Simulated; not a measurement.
Start of a relaxation of Al(As,N) alloy cell Al8As7N (zinc blende start), prepared with a machine-learned potential:

```yaml
crystal:
  lattice:
    - [-5.55601, 5.56482, 5.55601]
    - [5.56802, -5.56482, 5.56802]
    - [5.55601, 5.56482, -5.55601]
  atoms:
    - { symbol: Al, position: [0.00630, 0.25000, 0.75630] }
    - { symbol: Al, position: [0.04680, 0.55034, 0.54776] }
    - { symbol: Al, position: [0.99911, 0.75000, 0.24912] }
    - { symbol: Al, position: [0.24646, 0.94967, 0.74743] }
    - { symbol: Al, position: [0.99822, 0.00389, 0.00027] }
    - { symbol: Al, position: [0.25292, 0.24524, 0.50292] }
    - { symbol: Al, position: [0.29776, 0.55034, 0.29680] }
    - { symbol: Al, position: [0.45378, 0.75000, 0.70378] }
    - { symbol: Al, position: [0.25549, 0.75000, 0.95036] }
    - { symbol: Al, position: [0.49743, 0.94967, 0.49646] }
    - { symbol: Al, position: [0.50630, 0.25000, 0.25630] }
    - { symbol: Al, position: [0.74433, 0.49611, 0.74638] }
    - { symbol: Al, position: [0.49638, 0.49611, 0.99433] }
    - { symbol: Al, position: [0.70036, 0.75000, 0.50549] }
    - { symbol: Al, position: [0.75027, 0.00389, 0.24822] }
    - { symbol: Al, position: [0.75768, 0.25476, 0.00768] }
    - { symbol: As, position: [0.25393, 0.51615, 0.01016] }
    - { symbol: N, position: [0.26146, 0.75000, 0.73972] }
    - { symbol: As, position: [0.25947, 0.99272, 0.50947] }
    - { symbol: As, position: [0.48934, 0.23497, 0.98986] }
    - { symbol: As, position: [0.25490, 0.26503, 0.25437] }
    - { symbol: As, position: [0.49568, 0.51891, 0.74568] }
    - { symbol: N, position: [0.48972, 0.75000, 0.51146] }
    - { symbol: As, position: [0.72677, 0.98109, 0.97677] }
    - { symbol: As, position: [0.48778, 0.98385, 0.24402] }
    - { symbol: As, position: [0.73986, 0.23497, 0.73934] }
    - { symbol: As, position: [0.76017, 0.51615, 0.50393] }
    - { symbol: As, position: [0.01152, 0.75000, 0.99469] }
    - { symbol: As, position: [0.74469, 0.75000, 0.26152] }
    - { symbol: As, position: [0.99402, 0.98385, 0.73778] }
    - { symbol: As, position: [0.00437, 0.26503, 0.50490] }
    - { symbol: As, position: [0.01675, 0.50728, 0.26675] }
```

Method: PBE (plane waves to 420 eV, PAW). No spin–orbit coupling. Its k-point mesh 3×3×3, Fermi–Dirac width 0.01 eV.

Held fixed: nothing of the cell; free forces relaxed under 0.03 eV/Å.

Problem. What does it relax into, and how much energy is released?

Solution. The energy falls by 0.236 eV, and the end has space group Fmm2, which the start had and the run cannot lower.

```yaml
crystal:
  lattice:
    - [-5.53561, 5.54343, 5.53561]
    - [5.55806, -5.54343, 5.55806]
    - [5.53561, 5.54343, -5.53561]
  atoms:
    - { symbol: Al, position: [0.00707, 0.25000, 0.75707] }
    - { symbol: Al, position: [0.04093, 0.54576, 0.54116] }
    - { symbol: Al, position: [0.00003, 0.75000, 0.25003] }
    - { symbol: Al, position: [0.24517, 0.95424, 0.74540] }
    - { symbol: Al, position: [0.99809, 0.00204, 0.99849] }
    - { symbol: Al, position: [0.25434, 0.24690, 0.50434] }
    - { symbol: Al, position: [0.29116, 0.54576, 0.29093] }
    - { symbol: Al, position: [0.46059, 0.75000, 0.71059] }
    - { symbol: Al, position: [0.25848, 0.75000, 0.95166] }
    - { symbol: Al, position: [0.49540, 0.95424, 0.49517] }
    - { symbol: Al, position: [0.50707, 0.25000, 0.25707] }
    - { symbol: Al, position: [0.74605, 0.49796, 0.74645] }
    - { symbol: Al, position: [0.49645, 0.49796, 0.99605] }
    - { symbol: Al, position: [0.70166, 0.75000, 0.50848] }
    - { symbol: Al, position: [0.74849, 0.00204, 0.24809] }
    - { symbol: Al, position: [0.75744, 0.25310, 0.00744] }
    - { symbol: As, position: [0.25432, 0.51466, 0.00751] }
    - { symbol: N, position: [0.25549, 0.75000, 0.73938] }
    - { symbol: As, position: [0.25716, 0.98982, 0.50716] }
    - { symbol: As, position: [0.49165, 0.23599, 0.99245] }
    - { symbol: As, position: [0.25646, 0.26401, 0.25565] }
    - { symbol: As, position: [0.49575, 0.51439, 0.74575] }
    - { symbol: N, position: [0.48938, 0.75000, 0.50549] }
    - { symbol: As, position: [0.73136, 0.98561, 0.98136] }
    - { symbol: As, position: [0.48967, 0.98534, 0.24285] }
    - { symbol: As, position: [0.74245, 0.23599, 0.74165] }
    - { symbol: As, position: [0.75751, 0.51466, 0.50432] }
    - { symbol: As, position: [0.01061, 0.75000, 0.99391] }
    - { symbol: As, position: [0.74391, 0.75000, 0.26061] }
    - { symbol: As, position: [0.99285, 0.98534, 0.73967] }
    - { symbol: As, position: [0.00565, 0.26401, 0.50646] }
    - { symbol: As, position: [0.01734, 0.51018, 0.26734] }
```
